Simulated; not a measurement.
**Several settings converged on Al2Ru (C2, 6 atoms in the cell)**

```yaml
crystal:
  lattice:
    - [0.00000, 4.00978, 4.41348]
    - [2.36424, 0.00000, 4.41348]
    - [2.36424, 4.00978, 0.00000]
  atoms:
    - { symbol: Al, position: [0.07906, 0.42094, 0.07906] }
    - { symbol: Al, position: [0.42094, 0.07906, 0.42094] }
    - { symbol: Al, position: [0.17094, 0.82906, 0.17094] }
    - { symbol: Al, position: [0.82906, 0.17094, 0.82906] }
    - { symbol: Ru, position: [0.75566, 0.75566, 0.74434] }
    - { symbol: Ru, position: [0.50000, 0.50000, 0.50000] }
```

Base method: LDA (PW92), default PAW files made with PBE (plane waves).

Base settings: basis.ecutwfc = 420 eV; kpoints.mp_grid.grid = 7 7 7; hamiltonian.xc = lda; hamiltonian.pseudopotentials = {kind: paw} (the program's default PAW files); scf.occupations.method = fermi_dirac; scf.occupations.width = 0.1 eV.

The count of work is k-points × plane waves × bands × iterations; it is no time. 

**The k-point mesh**

The second cell is the first with its lattice scaled by 0.98.

Only quantities that move along the ladder and can be compared are tabulated.

```tsv
kpoints.mp_grid.grid	free energy less the last step's (meV/atom)	energy of the compressed cell less the first (meV/atom)	pressure (GPa)	largest difference of a force vector from the last step's (eV/Å)	count of work / last
2 2 2	8.48	-5.41	-6.30	0.069	0.0033
3 3 3	1.73	-8.81	-6.96	0.023	0.0055
4 4 4	-0.56	-9.23	-7.04	0.010	0.013
6 6 6	-0.15	-9.33	-7.06	0.002	0.038
7 7 7	-0.05	-9.34	-7.06	0.001	0.055
9 9 9	-0.02	-9.34	-7.06	0.000	0.11
14 14 14	0.00	-9.34	-7.06	0.000	0.41
17 17 17	0.00	-9.33	-7.06	0.000	0.72
19 19 19	0.00	-9.33	-7.06	0.000	1.0
```

Coarsest kpoints.mp_grid.grid that holds the free energy within 1 meV/atom of the last step, with all finer ones: 4 4 4, at 0.013 of the last step's count of work; the step before is off by 1.7 meV/atom.

Coarsest kpoints.mp_grid.grid that holds the energy of the compressed cell less the first within 2 meV/atom of the last step, with all finer ones: 3 3 3, at 0.0055 of the last step's count of work; the step before is off by 3.9 meV/atom.

Coarsest kpoints.mp_grid.grid that holds the forces within 0.005 eV/Å of the last step, with all finer ones: 6 6 6, at 0.038 of the last step's count of work; the step before is off by 0.010 eV/Å.

The energy difference between the two cells stays within 1 meV/atom of the last step's from 3 3 3 on, the total only from 4 4 4 on: much of the error is common to both cells and cancels.

**The k-point mesh at a smearing width of 0.3 eV**

In this ladder: scf.occupations.width = 0.3 eV.

Only quantities that move along the ladder and can be compared are tabulated.

| kpoints.mp_grid.grid | free energy less the last step's (meV/atom) | pressure (GPa) | largest difference of a force vector from the last step's (eV/Å) |
|---|---|---|---|
| 3 3 3 | -1.59 | -6.24 | 0.011 |
| 4 4 4 | -1.01 | -6.32 | 0.002 |
| 5 5 5 | -0.34 | -6.33 | 0.000 |
| 6 6 6 | -0.12 | -6.33 | 0.000 |
| 7 7 7 | -0.02 | -6.32 | 0.000 |
| 8 8 8 | 0.00 | -6.32 | 0.000 |
| 10 10 10 | 0.00 | -6.32 | 0.000 |
| 14 14 14 | 0.00 | -6.32 | 0.000 |
| 21 21 21 | 0.00 | -6.32 | 0.000 |

Coarsest kpoints.mp_grid.grid that holds the free energy within 0.5 meV/atom of the last step, with all finer ones: 5 5 5; the step before is off by 1.0 meV/atom.

Coarsest kpoints.mp_grid.grid that holds the forces within 0.01 eV/Å of the last step, with all finer ones: 4 4 4; the step before is off by 0.011 eV/Å.

Coarsest kpoints.mp_grid.grid that holds the pressure within 0.05 GPa of the last step, with all finer ones: 4 4 4; the step before is off by 0.09 GPa.

**The width of cold smearing**

In this ladder: kpoints.mp_grid.grid = 12 12 12; scf.occupations.method = cold.

Narrow widths need finer meshes than wide ones, so the last steps can hold mesh noise.

Only quantities that move along the ladder and can be compared are tabulated; pressure and forces are left out, as mesh noise rules them at narrow widths.

```tsv
scf.occupations.width	free energy less the last step's (meV/atom)
0.2 eV	0.00
0.1 eV	-0.01
0.05 eV	0.00
0.02 eV	0.00
```

From 0.2 eV down, the width of cold smearing hardly changes the free energy here.

On the base run: the starting cell comes from a database of computed structures (which also holds hypothetical and non-ambient phases and stackings), without a prior relaxation at this level. Its lattice was rescaled by up to half a per cent. One atom was moved a little off its site on purpose. Spin polarisation is off. In the base run, with a pressure of about -7 GPa the cell is away from its equilibrium volume at this level. The program's pressure includes its estimate of the finite-basis (Pulay) stress.

Left out of this page: 2 runs of the series outside the window shown, repeating another row's setting, or not comparable; 1 run of the series unsound by tests on forces, stress, charge or solver warnings; and the run with cold smearing at 0.5 eV, whose free energy jumps far out of line with the other widths.

Keys are those of the program.
